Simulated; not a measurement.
**A computed series for HgSe: response to strain**

Consider HgSe in the zinc blende structure (space group F-43m, No. 216; a = 6.183 Å). Axes: x, y, z lie along the cube axes.

Strains are applied to the cell and any free atomic positions relax.

Calculations: r2SCAN, PAW, 500 eV (scalar-relativistic without spin-orbit coupling).

Candidates:
(a) uniaxial strain ε_yy = −2.13 %
(b) isotropic strain +5.54 %
(c) strain tensor (xx, yy, zz, yz, xz, xy) = (+0.20, +0.06, +0.05, −0.98, −0.75, −2.05) %

Notes on the quantities. energy relative to the base: free energy F.

Order them by energy relative to the base, lowest first.

(a) uniaxial strain ε_yy = −2.13 % (+2.5 meV/atom), (c) strain tensor (xx, yy, zz, yz, xz, xy) = (+0.20, +0.06, +0.05, −0.98, −0.75, −2.05) % (+4.5 meV/atom), (b) isotropic strain +5.54 % (+103 meV/atom)

A case with no gap was solved on a k-mesh chosen for an insulator, which is coarse for it. No phonon test of stability was made. The final runs are not spin-polarised.
